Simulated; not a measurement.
Cubic perovskite TlCdF₃, treated with revPBE (PAW).

Numerical settings: plane-wave cutoff 520 eV, 8×8×8 k mesh, Fermi–Dirac smearing 0.01 eV, scalar-relativistic PAW data made under PBE.

Pressure at four volumes; x = ln(V/18.947 Å³). One pressure is withheld.

```
V (Å³/atom)        x  P (GPa)
-----------  -------  -------
17.810       -0.0619     3.46
18.947        0.0000     0.00
19.705        0.0392    -1.71
20.084        0.0583        ?
```

**Question.** Pass a parabola P(x) through the three rows shown, estimate the bulk modulus and its pressure derivative near zero pressure, and predict the withheld pressure.

**Answer.** Slopes between the rows: (0.00 − (3.46))/(0.0000 − (-0.0619)) = -55.90 and (-1.71 − (0.00))/(0.0392 − (0.0000)) = -43.62 GPa. Their difference over the span 0.1011 is c = 12.28/0.1011 = 121.5 GPa, so P(x) = 3.46 + (-55.90)(x − (-0.0619)) + 121.5 (x − (-0.0619))(x − (0.0000)). At the middle row B = −dP/dx = −[-55.90 + 121.5 × 0.0619] = 48.4 GPa, and B′ = dB/dP = 2c/B = 5.0. At x = 0.0583 the parabola gives -2.41 GPa; the run gives -2.43 GPa. The Birch–Murnaghan fit to the energies at all volumes has B0 = 48.1 GPa and B′ = 4.9.

Note: the cell is over a tenth larger than the published one: the level's own overestimate first of all, though another phase or state, or a fault of the published cell, is possible.

Spin–orbit coupling is not included; it can shift volumes and moduli of such heavy elements.
